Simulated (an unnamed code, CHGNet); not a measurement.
## Ladder of methods for the enthalpy of formation of A15 Mo3Si

Reference value: -0.324 eV/atom (measured, 298 K, copied from a table, unchecked, not corrected to a static lattice; as tabulated in the CRC Handbook).

| level (code) | value (eV/atom) | difference (eV/atom) |
|---|---|---|
| CHGNet 0.3.0 (CHGNet) | -0.341 | -0.017 |
| LDA (unnamed code) | -0.368 | -0.044 |
| PBE (unnamed code) | -0.319 | +0.005 |
| r²SCAN (unnamed code) | -0.330 | -0.006 |
| PBE0 (unnamed code) | -0.336 | -0.012 |

With a margin of 0.050 eV/atom (twice that across the reference) picked here for doubts on the reference and the settings, and for temperature and zero-point motion, these levels can't be ranked. Within 0.1 eV/atom: CHGNet 0.3.0, LDA, PBE, r²SCAN, PBE0. Of the first-principles levels, DFT without exact exchange (LDA, PBE, r²SCAN) would do here.

The reference has no zero-point or thermal correction, while the calculations are for a static lattice, so the differences are not the levels' errors alone.  CHGNet 0.3.0: the energies of CHGNet 0.3.0 hold corrections fitted to measured formation enthalpies. PBE0: hybrids on metals are sensitive to the k mesh and can open a false gap. Values are at the level's own relaxed cell; PBE0 at the r²SCAN cell. The unnamed code's density-functional and Hartree–Fock values are scalar-relativistic unless marked +SOC, with PAW data made under PBE.

Machine-learned potentials (CHGNet 0.3.0) are trained on DFT data, which may include these solids.

Differences are worked out from the printed values.

The unnamed code is a program for electronic structure.
